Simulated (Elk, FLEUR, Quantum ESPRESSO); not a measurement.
# DyCdNi4 (F-43m, 6 atoms in the cell) computed with different codes at matched settings

Self-consistent single point.

```
DyCdNi4
1.0
    0.00000     3.47884     3.47884
    3.47884     0.00000     3.47884
    3.47884     3.47884     0.00000
Dy Cd Ni
1 1 4
Direct
  0.50000   0.50000   0.50000
  0.25000   0.25000   0.25000
  0.87617   0.87617   0.37149
  0.87617   0.37149   0.87617
  0.87617   0.87617   0.87617
  0.37149   0.87617   0.87617
```
Moments meant for the start (each program seeds them in its own way; μB, in the order of the atoms Dy Cd Ni Ni Ni Ni): 5.0 0.0 2.0 2.0 2.0 2.0.

All programs got the same cell, k-point mesh and kind of occupations, and a parallel start of the Dy and Ni moments, though not of the same size everywhere (FLEUR started Dy at 4.0 μB) (in Elk's words: spinpol = true; swidth = 0.00367493 Ha); potentials, basis and cutoffs are each program's usual ones.

| code | model | largest force (eV/Å) | size of the net moment (μB/atom) | k-points | cutoff |
|---|---|---|---|---|---|
| Elk | PBEsol, all-electron FP-LAPW, Elk's shipped species files, default APW+lo basis | – | 0.93 | 22 | default |
| Quantum ESPRESSO | PBEsol, SSSP 1.1.2 efficiency (PBE) pseudopotentials | 0.073 | 0.96 | 16 | 50 Ry |
| FLEUR | PBEsol, all-electron FLAPW (FLEUR), scalar-relativistic valence | 0.064 | 0.92 | 16 | Kmax 3.8 1/bohr |

A dash marks a value that a program does not give, or that is left out as unsure.

The spread over the programs that give each value: largest force within 0.009 eV/Å; size of the net moment within 0.04 μB/atom.

The starting cell comes from a database of computed structures (which also holds hypothetical and non-ambient phases and stackings), without a prior relaxation at this level. On Elk's run: Spin-orbit coupling is off. The Dy and Ni moments were started parallel and ended parallel; an antiparallel order of Dy against Ni is possible too and was not tried. With U or open f shells several self-consistent states can exist. The f electrons are in the valence without U or exact exchange, which can misplace them near the Fermi level. Spin-orbit terms, which matter for f shells, are left out. Values depend on the basis (sphere radii, cutoffs, local orbitals), which need not be converged.

Question: Why do the programs differ, and what cannot be compared?

Answer: Differences of this kind can come from the potentials, where these differ, and from what each basis and cutoff leave unconverged. The valence holds different numbers of electrons (Quantum ESPRESSO 104, FLEUR 102). The zero of total energies and Fermi levels follows the potentials and each program's conventions, so they are not compared here. Elk and FLEUR treat all electrons, but the usual bases taken here (sphere radii, linearisation, local orbitals, empty states) were not tested for convergence, so the values are no reference for the others. Site moments depend on each program's spheres or projections; the total moment of the cell does not. The programs reduce the same mesh by symmetry to different extents, which changes the work and not the result.

Left out of this page: unnamed code (with a known weakness of the program).
